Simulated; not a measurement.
Base system: TiB₂ (space group P6/mmm, No. 191; relaxed with 0.1 eV smearing).

```
TiB2
1.0
    3.03223     0.00000     0.00000
   -1.51612     2.62599     0.00000
    0.00000     0.00000     3.22374
Ti B
1 2
Direct
  0.00000   0.00000   0.00000
  0.33333   0.66667   0.50000
  0.66667   0.33333   0.50000
```

Cartesian axes are those of the cell as printed.

Calculations: plane-wave PAW DFT at the PBE level (unnamed code 420 eV), scalar-relativistic without spin-orbit coupling, earlier PAW set.

Before the change:

Shortest interatomic distance: 1.751 Å

One thing is altered: a pure shear with ε_yz = ε_zy = -0.0099; the atoms relax in the strained cell.

Problem. What happens to the energy relative to the base?

Solution. The energy rises by 2.7 meV/atom.

Problem. How does this affect the shortest interatomic distance?

Solution. The shortest interatomic distance is still 1.751 Å.

No phonon test of stability was made. All final runs are without spin polarisation.
